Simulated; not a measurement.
Start of a relaxation of Ag-slab on TiB2(0001), Ti-ended-slab (a run towards one local minimum of the spacing) (facing atoms over hollows or bridges; layers strained to one cell):

```xyz
11
Lattice="2.9882 0.0000 0.0000 -1.4941 2.5879 0.0000 0.0000 0.0000 33.7190" Properties=species:S:1:pos:R:3 pbc="T T T"
Ti     0.0000     0.0000     9.0000
Ti     0.0000     0.0000    12.2100
Ti     0.0000     0.0000    15.4200
B      0.0000     1.7252    10.6050
B      1.4941     0.8626    10.6050
B      0.0000     1.7252    13.8150
B      1.4941     0.8626    13.8150
Ag     0.0000     1.7252    17.6700
Ag     1.4941     0.8626    20.0198
Ag     0.0000     0.0000    22.3696
Ag     0.0000     1.7252    24.7194
```

The numbers are results of PBE+D3(BJ) (plane waves to 420 eV, PAW), not measurements. No spin–orbit coupling; the runs are not spin-polarised. Its k-point mesh 18×18×1, Fermi–Dirac width 0.05 eV. A dipole correction is on.

Held fixed: the whole cell; x and y of atoms 10, 11 are held; free forces relaxed under 0.012 eV/Å.

What does it relax into, and how much energy is released?

The energy falls by 0.068 eV, and the end has space group P3m1, which the start had and the run cannot lower; the largest move of an atom within the cell is 0.186 Å (Ag11).

```xyz
11
Lattice="2.9882 0.0000 0.0000 -1.4941 2.5879 0.0000 0.0000 0.0000 33.7190" Properties=species:S:1:pos:R:3 pbc="T T T"
Ti     0.0000     0.0000     9.1124
Ti     0.0000     0.0000    12.2643
Ti     0.0000     0.0000    15.4074
B      0.0000     1.7252    10.6510
B      1.4941     0.8626    10.6534
B      0.0000     1.7252    13.8676
B      1.4941     0.8626    13.8755
Ag     0.0000     1.7252    17.6648
Ag     1.4941     0.8626    19.9720
Ag     0.0000     0.0000    22.2475
Ag     0.0000     1.7252    24.5330
```
